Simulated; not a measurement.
Start from SrO in the rock salt structure (space group Fm-3m, No. 225; a = 5.1949 Å). Axes: x, y, z lie along the cube axes.

Structures relaxed with PBE (PAW; 420 eV plane waves; without spin-orbit coupling).

Base:

Simulated powder pattern, Cu Kα1, λ = 1.54056 Å (kinematic, ideal powder, no thermal factors, no anomalous dispersion; the 10 strongest lines at most, above 2 %, up to 2θ = 90°):

```
2θ (°)  I/Imax (%)    hkl
------  ----------  -----
29.76           90  (111)
34.50          100  (200)
49.59           68  (220)
58.91           42  (311)
61.81           22  (222)
72.76           10  (400)
80.53           18  (331)
83.07           28  (420)
```

After one change:

Simulated powder pattern, Cu Kα1, λ = 1.54056 Å (kinematic, ideal powder, no thermal factors, no anomalous dispersion; the 10 strongest lines at most, above 2 %, up to 2θ = 90°):

```csv
2θ (°),I/Imax (%)
29.48,46
30.06,44
34.51,100
48.85,12
49.60,45
50.36,11
58.43,14
59.44,14
61.17,11
62.48,11
```

### Question
Which of these changes matches the shifts?
A. tensor shear ε_xy = +2.00 %
B. tensor shear ε_xy = +0.57 %
C. tensor shear ε_xy = +1.43 %
D. tensor shear ε_xy = +1.71 %

### Answer
C, tensor shear ε_xy = +1.43 %. Its volume per atom is 17.52 Å³ against 17.52 Å³, and its space group is Immm (No. 71).

The cells carry an imposed strain or load. Stability against distortions was not tested.
